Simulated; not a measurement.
Start from MoSi₂ (space group I4/mmm, No. 139; a = 3.2169 Å, c = 7.8748 Å; relaxed with 0.1 eV smearing). Axes: x, y, z lie along a, b, c of the conventional cell.

(Cell as relaxed with PBE.)

Levels (PAW, earlier PAW set): PBE (420 eV, no SOC); PBEsol (420 eV, no spin-orbit coupling).

Each level relaxes its own structure.

```csv
base,PBE,PBEsol
volume per atom,13.58 Å³,13.27 Å³
lattice parameter a,3.217 Å,3.190 Å
band gap,zero,zero
```

Modification: uniaxial stress, 1 GPa tension along x, with the cell and atoms free to relax against it.

```tsv
quantity	PBE	PBEsol
energy relative to the base (free energy F)	+0.1 meV/atom	___
shortest interatomic distance	2.596 Å	___
```

Task: Predict the PBEsol column.

Result: 
- energy relative to the base (free energy F), PBEsol: +0.1 meV/atom
- shortest interatomic distance, PBEsol: 2.579 Å

PBE's shortest interatomic distance lies 0.017 Å above PBEsol's (0.6 %); the two agree on the energy relative to the base. Neither level is exact; PBEsol is the comparison here, not a measurement.

Load acts through the strain it causes; cell and atoms are relaxed under it. Beyond what the load breaks, stability against distortions was not tested. All final runs are without spin polarisation.
